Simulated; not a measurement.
Pb: response to strain

Start from Pb in the fcc (Cu type) structure (space group Fm-3m, No. 225; a = 5.0400 Å; relaxed with 0.1 eV smearing). Axes: x, y, z lie along the cube axes.

Strains are applied to the cell and any free atomic positions relax; under biaxial strain the out-of-plane vector relaxes too.

All numbers come from Kohn–Sham DFT with the PBE functional, run with PAW and 420 eV plane waves, no spin-orbit coupling.

Notes on the quantities. energy relative to the base: free energy F; pressure: mean of the normal stresses, compression positive.

```json
[
 {"case": "base", "energy relative to the base": "0 meV/atom", "out-of-plane strain": "–", "pressure": "0.0 GPa"},
 {"case": "biaxial strain −3.00 %, plane normal [001], relaxed out of plane", "energy relative to the base": "+5.9 meV/atom", "out-of-plane strain": "+4.59 %", "pressure": "0.7 GPa"},
 {"case": "biaxial strain −2.00 %, plane normal [001], relaxed out of plane", "energy relative to the base": "(withheld)", "out-of-plane strain": "(withheld)", "pressure": "(withheld)"},
 {"case": "biaxial strain −1.50 %, plane normal [001], relaxed out of plane", "energy relative to the base": "+1.4 meV/atom", "out-of-plane strain": "+2.31 %", "pressure": "0.3 GPa"},
 {"case": "biaxial strain −1.00 %, plane normal [001], relaxed out of plane", "energy relative to the base": "+0.6 meV/atom", "out-of-plane strain": "+1.52 %", "pressure": "0.2 GPa"},
 {"case": "biaxial strain −0.50 %, plane normal [001], relaxed out of plane", "energy relative to the base": "+0.1 meV/atom", "out-of-plane strain": "+0.75 %", "pressure": "0.1 GPa"},
 {"case": "biaxial strain +0.50 %, plane normal [001], relaxed out of plane", "energy relative to the base": "+0.1 meV/atom", "out-of-plane strain": "-0.75 %", "pressure": "-0.1 GPa"},
 {"case": "biaxial strain +2.00 %, plane normal [001], relaxed out of plane", "energy relative to the base": "+2.1 meV/atom", "out-of-plane strain": "-2.96 %", "pressure": "-0.3 GPa"},
 {"case": "biaxial strain +2.50 %, plane normal [001], relaxed out of plane", "energy relative to the base": "+3.3 meV/atom", "out-of-plane strain": "-3.71 %", "pressure": "-0.4 GPa"},
 {"case": "biaxial strain +3.00 %, plane normal [001], relaxed out of plane", "energy relative to the base": "+4.6 meV/atom", "out-of-plane strain": "-4.47 %", "pressure": "-0.5 GPa"}
]
```

Question: Fill in the withheld entries from the trend.

Answer: 
- biaxial strain −2.00 %, plane normal [001], relaxed out of plane, energy relative to the base: +2.5 meV/atom
- biaxial strain −2.00 %, plane normal [001], relaxed out of plane, out-of-plane strain: +3.09 %
- biaxial strain −2.00 %, plane normal [001], relaxed out of plane, pressure: 0.4 GPa

Stability against distortions was not tested.
